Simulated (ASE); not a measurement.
ZrB2 (AlB2 type), cell Zr36B72, begun in the crystal structure [in the run: it stayed crystalline; mean temperature 298 K (target 300 K)]; MD at a mean temperature of 298 K and a mean pressure of 0.1 GPa, 1.8 ps sampled (in preparation the cell's angles were held).

Nuclei are classical, so zero-point motion is missing.

Question: Give the first peak of g(Zr-Zr); volume per atom; coordination of B (bonds up to B-B 2.54 Å) at the level the machine-learned potential CHGNet 0.3.0 (ASE).

Answer: 
| Property | Result |
|---|---|
| first peak of g(Zr-Zr) | 3.19 Å, height 7.9 |
| volume per atom | 10.4 Å³ |
| coordination of B (bonds up to B-B 2.54 Å) | 3.00 (3-fold 100 %) |
